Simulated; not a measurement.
## Hypothetical fluorite TaGe2 under a change: uniaxial strain ε_zz = +2.82 %

Take TaGe2 in the fluorite structure (space group Fm-3m, No. 225; a = 6.2324 Å; a hypothetical phase, not in the database extracts checked; relaxed with 0.1 eV smearing) as the base. Axes: x, y, z lie along the cube axes.

Modification: uniaxial strain ε_zz = +2.82 %, all other strain components held at zero, atoms relaxed at fixed cell.

Level of theory: DFT with r2SCAN, PAW potentials and a 500 eV plane-wave cutoff, scalar-relativistic without spin-orbit coupling. Γ-centred 16×16×16 mesh, Fermi–Dirac width 0.1 eV.

```tsv
quantity	base	changed	shift
volume per atom	20.17 Å³	20.74 Å³	+0.57 Å³
space group	Fm-3m (No. 225)	I4/mmm (No. 139)	–
shortest interatomic distance	2.699 Å	2.724 Å	+0.0256 Å
energy relative to the base (free energy F)	0 meV/atom	+2.8 meV/atom	+2.8 meV/atom
band gap	zero	zero	–
stress (xx, yy, zz, yz, xz, xy; compression positive)	–	(-3.6, -3.6, -1.5, 0.0, 0.0, 0.0) GPa	–
```

The cubic base is held by symmetry and is elastically unstable: strain along z raises a larger tensile stress along x and y than along z, so C12 exceeds C11, and a tetragonal distortion at fixed volume would lower the energy. Phonons were not checked. All final runs are without spin polarisation. An odd electron count without spin: TaGe2. TaGe2 has a high density of states at the Fermi level and may be magnetic at this level.
